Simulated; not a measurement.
# I on the 1x1 (0001) surface of hexagonal WC (cut with top plane W), one in a 2x2 cell, started at the site 'top W'

Host crystal: hexagonal WC, a metal or without a clear band gap (PBE).

All values below come from PBE (plane waves to 420 eV, PAW).

Set-up: 29 atoms, 8.4 Å thick at the start under the adsorbate (thin: gaps and levels are the slab's own); mesh 6x6x1; 0.1 eV smearing; dipole correction on; 12 atoms held, the rest relaxed; symmetry of the start imposed; no spin, no spin-orbit, no U, no dispersion correction. At the end it is bonded to W. In PBE this state lies 1.03 eV over the lowest of the starts that converged ('over C at depth 1.4 Å').

```json
{
  "adsorption energy against ½ I2(g)": "-126 kJ/mol",
  "work_function_of_the_top_face": "5.10 eV",
  "change_of_the_work_function": "0.21 eV",
  "change_of_the_step_from_the_bottom_to_the_top_vacuum_level_against_the_clean_slab": "0.20 eV",
  "energy_released_by_relaxation": "0.35 eV",
  "height of the binding atom over the mean of the host atoms within 0.3 Å of the top one": "2.773 Å",
  "nearest_host_atoms_of_the_binding_atom": "W at 2.73 Å, W at 4.04 Å, W at 4.04 Å",
  "largest_move_of_a_host_atom": "0.05 Å",
  "cost": "around 6 core-minutes (rough)"
}
```

A negative adsorption energy means that the adsorbate is more stable on the surface than in its reference.
